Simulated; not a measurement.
The reference is Ag3SI in the anti-perovskite structure (space group Pm-3m, No. 221).

```yaml
crystal:
  lattice:
    - [4.86867, 0.00000, 0.00000]
    - [0.00000, 4.86867, 0.00000]
    - [0.00000, 0.00000, 4.86867]
  atoms:
    - { symbol: Ag, position: [0.50000, 0.50000, 0.00000] }
    - { symbol: Ag, position: [0.00000, 0.50000, 0.50000] }
    - { symbol: Ag, position: [0.50000, 0.00000, 0.50000] }
    - { symbol: S, position: [0.50000, 0.50000, 0.50000] }
    - { symbol: I, position: [0.00000, 0.00000, 0.00000] }
```

Levels (PAW): PBEsol (420 eV, no spin-orbit coupling); HSE06 (420 eV, no SOC).

Its gap is 0.71 eV with PBEsol and 1.83 eV with HSE06.

Perturbation: cell and atoms relaxed at a pressure of 10 GPa.

With PBEsol the gap becomes 0.65 eV.

Question: If the HSE06 correction stayed the same, what would the HSE06 gap be, and what does the HSE06 run give?

Answer: A rigid correction of +1.12 eV gives 1.77 eV. The HSE06 run gives 1.84 eV, so the correction to the gap changes by +0.07 eV. The two gaps are different transitions: the valence band maximum stays at M, while the conduction band minimum moves from Γ to M under pressure.

Single points use the geometry relaxed with PBEsol. The HSE06 k-mesh is 4×4×4 for the reference and 6×6×6 under pressure. The hybrid gap comes from the SCF mesh plus the semilocal run's edge points and a few special points and is an upper bound. With I present, leaving out spin-orbit coupling can change the band edges. Load acts through the strain it causes; cell and atoms are relaxed under it. Stability against distortions was not tested. Competing high-pressure phases were not computed.
